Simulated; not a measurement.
SiS₂ (I-42d, No. 122, 6 atoms in the cell; start mp-7583; a measured phase of this formula has another space group)

These are HSE06 (PAW) values and carry that method's errors.

Settings: plane-wave cutoff 500 eV, 6×6×6 k mesh, gaussian smearing 0.02 eV, scalar-relativistic PAW data made under PBE.

Cell (relaxed with r²SCAN):

```yaml
crystal:
  lattice:
    - [-2.77882, 2.77882, 4.34443]
    - [2.77882, -2.77882, 4.34443]
    - [2.77882, 2.77882, -4.34443]
  atoms:
    - { symbol: Si, position: [0.75000, 0.25000, 0.50000] }
    - { symbol: Si, position: [0.00000, 0.00000, 0.00000] }
    - { symbol: S, position: [0.09251, 0.12500, 0.46751] }
    - { symbol: S, position: [0.87500, 0.34251, 0.96751] }
    - { symbol: S, position: [0.65749, 0.62500, 0.53249] }
    - { symbol: S, position: [0.37500, 0.90749, 0.03249] }
```

For SiS₂ (I-42d, No. 122, 6 atoms in the cell; start mp-7583; a measured phase of this formula has another space group), the band gap is 4.20 eV (on the SCF k mesh).

Note: cell and atoms aren't relaxed at this level (largest force component 0.08 eV/Å).

Computed values are for the static lattice.

A start named mp-… is a Materials Project structure, which need not be a measured phase.
